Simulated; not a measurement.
Base system: Ag in the fcc (Cu type) structure (space group Fm-3m, No. 225; a = 4.149 Å; relaxed with 0.1 eV smearing).

Structures relaxed with PBE, scalar-relativistic without spin-orbit coupling, earlier PAW set.

Base:

Simulated powder pattern, Co Kα, λ = 1.79026 Å (kinematic, ideal powder, no thermal factors, no anomalous dispersion; the 14 strongest lines at most, above 2 %, up to 2θ = 90°):

```csv
2θ (°),I/Imax (%),hkl
43.89,100,(111)
51.13,48,(200)
75.21,30,(220)
```

One thing is altered: an isotropic linear strain of +1.31 %; the atoms relax in the strained cell.

After the change:

Simulated powder pattern, Co Kα, λ = 1.79026 Å (kinematic, ideal powder, no thermal factors, no anomalous dispersion; the 14 strongest lines at most, above 2 %, up to 2θ = 90°):

```
2θ (°)  I/Imax (%)    hkl
------  ----------  -----
43.29          100  (111)
50.42           48  (200)
74.08           30  (220)
89.87           38  (311)
```

The indices refer to the base's conventional cell; one index is shown for lines that coincide.

No phonon test of stability was made.
